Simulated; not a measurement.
Cubic perovskite CsPbBr₃ (cubic high-temperature phase): PBE at its full settings (plane-wave cutoff 520 eV, 6×6×6 k mesh, Fermi–Dirac smearing 0.01 eV, scalar-relativistic PAW data made under PBE) and at cheaper ones, in a cell of 5 atoms with Γ-centred meshes.

| level and setting | equilibrium lattice constant a (Å) | bulk modulus (GPa) |
|---|---|---|
| PBE | 6.003 | 18.5 |
| PBE (300 eV cutoff) | 6.004 | 19.3 |
| PBE (Γ point alone) | 5.778 | 28.1 |
| PBE (2×2×2 k mesh) | 6.111 | 17.4 |
| PBE (4×4×4 k mesh) | 6.011 | 18.6 |
| PBE (6×6×6 k mesh) | 6.003 | 18.5 |
| PBE (Fermi-Dirac smearing of 0.3 eV) | 6.003 | 18.4 |

Largest shifts from the full settings: lattice constant a -3.75 % (PBE (Γ point alone)); bulk modulus +52 % (PBE (Γ point alone)).

Caveats: the relaxation could not lower the start's symmetry, so the cell can be a saddle point above a distorted one (PBE, PBE (300 eV cutoff), PBE (Γ point alone), PBE (2×2×2 k mesh), PBE (4×4×4 k mesh), PBE (6×6×6 k mesh) and 1 more). The program's density-functional and Hartree–Fock values are scalar-relativistic unless marked +SOC, with PAW data made under PBE.

Run with cheap settings on purpose, which may leave them unconverged: PBE (2×2×2 k mesh), PBE (300 eV cutoff), PBE (4×4×4 k mesh), PBE (Fermi-Dirac smearing of 0.3 eV), PBE (Γ point alone).

The program is a code for electronic structure.
